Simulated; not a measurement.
# One structure in several materials: (110) film, 8 layers, bare

Level of theory: PBE (plane waves to 420 eV, PAW).

Model cells with vacuum, each cut from its own PBE crystal and relaxed in the symmetry of the start; in-plane lattice held, smallest surface cell. Spin was allowed only where a name says so.

No spin-orbit coupling. Gaps are read on each run's k-mesh. For PbS (5 × 6 × 1) it misses the zone boundary onto which the bulk band edges at L project, so that gap may be too high; for PbSe (4 × 6 × 1) it includes it.

| material | gap (eV) |
|---|---|
| LiH (rock salt) | 3.04 |
| NaCl (rock salt) | 4.31 |
| CaO (rock salt) | 2.24 |
| PbS (rock salt) | 1.02 |
| PbSe (rock salt) | ___ |
| KCl (rock salt) | 4.35 |
| LiCl (rock salt) | 5.19 |
| LiF (rock salt) | ___ |
| KBr (rock salt) | 3.81 |

**Question.** Complete the blanks.

**Answer.** 
- PbSe (rock salt), gap (eV): 0.82
- LiF (rock salt), gap (eV): 6.14
